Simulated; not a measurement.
LiOsO3: element substitutions

The reference is LiOsO$_{3}$ (space group R3c, No. 161; a = 5.0296 Å, c = 13.2190 Å (hexagonal axes); a cell from a computed database, its experimental status unchecked).

Each row replaces one element on all its sites; cell and atoms are relaxed.

All numbers come from Kohn–Sham DFT with the PBEsol functional, run with PAW and 420 eV plane waves, no SOC.

```tsv
variant	shortest interatomic distance	density	space group
base	1.926 Å	8.43 g/cm³	R3c (No. 161)
Os → Pb	1.946 Å	7.33 g/cm³	R3c (No. 161)
Li → B	1.384 Å	9.06 g/cm³	R-3c (No. 167)
Li → Ba	1.993 Å	9.85 g/cm³	Pm-3m (No. 221)
```

The magnetic state is the one reached from the starting moments; the real material's order can differ, and small cells can't hold many antiferromagnetic ones. Whether these cells are dynamically stable was not tested. As relaxed here, LiPbO3 and OsBO3 are hypothetical phases, not in the database extracts checked. For BaOsO3 in this form, whether it has been made was not checked. Seeded moments were not kept for the base. No Hubbard U is applied, and correlation can decide whether such a compound is a metal. Spin-polarised in the final run: LiPbO3; the other runs are not.
